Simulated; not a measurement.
# AlAs: response to strain

Consider AlAs in the zinc blende structure (space group F-43m, No. 216; a = 5.728 Å). Axes: x, y, z lie along the cube axes.

Strains are applied to the cell and any free atomic positions relax; under biaxial strain the out-of-plane vector relaxes too.

Levels (PAW, earlier PAW set): PBE (420 eV, no SOC); PBEsol (420 eV, no SOC).

The base cell above is that of PBE; each level relaxes its own structures.

Notes on the quantities. energy relative to the base: free energy F.

```csv
case,"energy relative to the base, PBE","energy relative to the base, PBEsol"
"biaxial strain +3.74 %, plane normal [001], relaxed out of plane",+20 meV/atom,…
"biaxial strain +3.56 %, plane normal [111], relaxed out of plane",+26 meV/atom,+27 meV/atom
isotropic strain −1.79 %,+15 meV/atom,+16 meV/atom
tensor shear ε_yz = −0.72 %,+0.8 meV/atom,+0.8 meV/atom
tensor shear ε_xy = −1.81 %,+4.9 meV/atom,…
```

**Question.** Complete the table.

**Answer.** 
- biaxial strain +3.74 %, plane normal [001], relaxed out of plane, energy relative to the base, PBEsol: +20 meV/atom
- tensor shear ε_xy = −1.81 %, energy relative to the base, PBEsol: +4.8 meV/atom

The two levels differ by at most about 0.7 meV/atom. They put the cases in the same order.

Whether these cells are dynamically stable was not tested.
